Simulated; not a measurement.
# Step by step: energy of one form of TaTe over another

We look at the energy of one form of TaTe over another. The value is E(A) − E(B), in meV per atom.

A: TaTe (Pmma), 4 atoms in the cell; this is a structure built by hand that this text hasn't matched to a measured one; metallic (partly filled levels) with PBE.
```
TaTe
1.0
    0.00000    -3.41726     0.00000
   -4.81538     0.00000     0.00000
    0.00000     0.00000    -4.89780
Ta Te
2 2
Direct
  0.00000   0.75000   0.22324
  0.00000   0.25000   0.77676
  0.50000   0.75000   0.74295
  0.50000   0.25000   0.25705
```

B: TaTe (Cmcm), 4 atoms in the cell; this is a structure built by hand that this text hasn't matched to a measured one; metallic (partly filled levels) with PBE.
```
CELL_PARAMETERS angstrom
      3.60689     0.00000     0.00000
      0.00000     0.00000    -4.76370
     -1.80345     5.09349     0.00000
ATOMIC_POSITIONS crystal
  Te 0.36284 0.25000 0.72567
  Ta 0.07774 0.25000 0.15548
  Te 0.63716 0.75000 0.27433
  Ta 0.92226 0.75000 0.84452
```

The program with PAW potentials; structures come from PBE relaxations, nuclei static, no net charge. The program runs with its default PAW set. Other levels take these structures. The lattices are those relaxed with PBE, so at other levels the solids can be strained. A dispersion term (D3(BJ), or D4 for r2SCAN) was computed beside these levels and is taken off wherever the name lacks it. Spin-orbit coupling is left out. No phonons were computed, so the higher form may be unstable once its symmetry is let go.

Total energies of the cells in eV, at zero smearing width. They compare only within one column; the weights balance every element.

```
cell            atoms  weight        r2SCAN
--------------  -----  ------  ------------
A: TaTe (Pmma)      4      +1  -33877.39152
B: TaTe (Cmcm)      4      −1  -33877.96734
```

r2SCAN: (-33877.39152) − (-33877.96734) = 0.576 eV; dividing by 4 atoms gives 144 meV/atom.

What follows from the r2SCAN value: Against the thermal energy at 300 K, k_BT = 25.9 meV, the difference of 144.0 meV per atom is 5.6 k_BT. To turn the order at 1000 K, where k_BT = 86.2 meV, the higher one would need 1.7 k_B per atom more entropy.
